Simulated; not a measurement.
Data:

Host crystal: monolayer 1H WS2, with a band gap (PBE, scalar-relativistic without spin-orbit coupling).

End structure of F on monolayer 1H WS2, one in a 3x3 cell, started at the site 'over W at depth 1.6 Å':

```
CELL_PARAMETERS angstrom
      9.56220     0.00000     0.00000
     -4.78110     8.28111     0.00000
      0.00000     0.00000    22.50000
ATOMIC_POSITIONS crystal
  W  0.11064 0.22241 0.50041
  W  0.11065 0.55491 0.50040
  W  0.11126 0.88897 0.50023
  W  0.44430 0.22222 0.50023
  W  0.44444 0.55556 0.50000
  W  0.44429 0.88874 0.50023
  W  0.77750 0.22210 0.50015
  W  0.77766 0.55538 0.49999
  W  0.77767 0.88897 0.49999
  S  0.22241 0.11078 0.57018
  S  0.21936 0.44305 0.56868
  S  0.22238 0.77828 0.57017
  S  0.55546 0.11106 0.57007
  S  0.55605 0.44434 0.56996
  S  0.55606 0.77838 0.56995
  S  0.88769 0.11023 0.57005
  S  0.88771 0.44416 0.57004
  S  0.88864 0.77766 0.56991
  S  0.22214 0.11123 0.43047
  S  0.22177 0.44420 0.42986
  S  0.22214 0.77760 0.43047
  S  0.55518 0.11093 0.43037
  S  0.55524 0.44425 0.43022
  S  0.55524 0.77765 0.43022
  S  0.88889 0.11141 0.43026
  S  0.88886 0.44416 0.43026
  S  0.88913 0.77791 0.43027
  F  0.15266 0.41020 0.64910
```

Model: 28-atom slab, 2x2x1 mesh, Fermi-Dirac 0.01 eV, dipole correction, single point; no symmetry held, on the structure that PBE left; spin-polarised, ending with about 1.0 μB a cell; orders that need a larger cell were not tried, no spin-orbit, no U, no dispersion correction. The program's check for a lower electronic state was not made. At the end it is bonded to S. In PBE it is, or lies within 0.03 eV of, the lowest of the starts that converged; the order may differ at this level.

A negative adsorption energy means that the adsorbate is more stable on the surface than in its reference.

Question: Estimate the change of the step from the bottom to the top vacuum level, against the clean slab that r2SCAN, at the PBE geometry returns for this input.

Answer: 0.64 eV

Question: What adsorption energy against ½ F2(g) at the same level does r2SCAN, at the PBE geometry give?

Answer: -0.38 eV
